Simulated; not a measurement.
Start of a relaxation of La 4H (hchc) (double hcp, the stacking of α-lanthanum):

```xyz
4
Lattice="3.7406 0.0000 0.0000 -1.8703 3.2395 0.0000 0.0000 0.0000 12.2167" Properties=species:S:1:pos:R:3 pbc="T T T"
La     0.0000     0.0000     0.0000
La     0.0000     4.3193     3.0542
La     0.0000     2.1596     6.1084
La     0.0000     4.3193     9.1625
```

Level of theory: PBE (plane waves to 420 eV, PAW). No spin–orbit coupling. Its k-point mesh 27×27×12, Fermi–Dirac width 0.1 eV.

Held fixed: nothing of the cell; free forces relaxed under 0.01 eV/Å.

What does it relax into, and how much energy is released?

The energy falls by 0.004 eV, and the end has space group P6_3/mmc, which the start had and the run cannot lower.

```xyz
4
Lattice="3.7692 0.0000 0.0000 -1.8846 3.2643 0.0000 0.0000 0.0000 12.1124" Properties=species:S:1:pos:R:3 pbc="T T T"
La     0.0000     0.0000     0.0000
La     0.0000     4.3523     3.0281
La     0.0000     2.1762     6.0562
La     0.0000     4.3523     9.0843
```
